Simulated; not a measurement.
Base system: Bi$_{2}$Te$_{3}$ in the Bi2Te3 type structure (space group R-3m, No. 166; a = 4.387 Å, c = 30.286 Å (hexagonal axes)).

The values are results of PBE-D3(BJ) (PAW; 420 eV plane waves; without spin-orbit coupling), not measurements.

Before the change:

```
Property                                       Value
-----------------------------  ---------------------
Band gap                                     0.26 eV
Valence-band top at Γ          0.00, -0.90, -0.90 eV
Shortest interatomic distance                3.068 Å
```

Now apply this change: a free-standing slab of 3 layers (15 atoms, 5 a layer) is cut normal to the stacking axis, with 15 Å of vacuum and the in-plane cell relaxed.

**Question.** What does the calculation give for the band gap, valence-band top at Γ, excess energy per area of both faces, shortest interatomic distance and gap character after the change?

**Answer.** The band gap rises by 0.20 eV to 0.46 eV; the valence-band top at Γ (three highest levels, from the VBM) becomes 0.00, -0.20, -0.76 eV (base: 0.00, -0.90, -0.90 eV); the excess energy per area of both faces (slab less bulk energy over the cell's area: twice a surface energy) comes out as 0.45 J/m²; the shortest interatomic distance decreases by 0.0085 Å to 3.060 Å; the gap character comes out as direct at Γ.

The excess energy carries the mismatch between the slab's and the bulk's meshes. With Bi and Te present, leaving out spin-orbit coupling can change the band edges. No phonon test of stability was made. A zero or small gap of Bi2Te3 can be the functional's error rather than a property of the material. Labels are those of the standard path for the cell's own space group.
